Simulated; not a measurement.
Starting structure for S on the 1x1 (111) surface of fcc Cu, one in a 1x1 cell, started at the site 'hollow Cu-Cu-Cu over Cu at depth 4.1 Å'.

```yaml
crystal:
  lattice:
    - [2.56680, 0.00000, 0.00000]
    - [-1.28340, 2.22291, 0.00000]
    - [0.00000, 0.00000, 25.50000]
  atoms:
    - { symbol: Cu, position: [0.33333, 0.66667, 0.37817] }
    - { symbol: Cu, position: [0.66667, 0.33333, 0.45940] }
    - { symbol: Cu, position: [0.00000, 0.00000, 0.54060] }
    - { symbol: Cu, position: [0.33333, 0.66667, 0.62183] }
    - { symbol: S, position: [0.66667, 0.33333, 0.69712] }
```

Level of theory: PBE (plane waves to 420 eV, PAW).

Model: 5-atom slab, 6.2 Å thick at the start under the adsorbate (thin: gaps and levels are the slab's own), 12x12x1 mesh, Fermi-Dirac 0.1 eV, dipole correction, 2 atoms held, the rest relaxed; symmetry of the start imposed; spin-polarised, no spin-orbit, no U, no dispersion correction. Held atoms (counted from 1): 1, 2.

Task: Which atoms move most when this structure relaxes, how far, and what energy is gained?

Result: the energy falls by 0.035 eV. At the end it is bonded to 3 Cu. In PBE this state lies 0.10 eV over the lowest of the starts that converged ('top Cu'). Moves over a fifth of the largest (Å, atoms counted from 1):

```json
[
 {"atom": "S5", "Δx": "0.00", "Δy": "0.00", "Δz": "0.18"}
]
```

Path of the relaxation:

```csv
step,E − E_final (eV),largest force component (eV/Å)
1,0.035,0.506
2,0.020,0.368
3,0.001,0.099
4,0.000,0.022
```
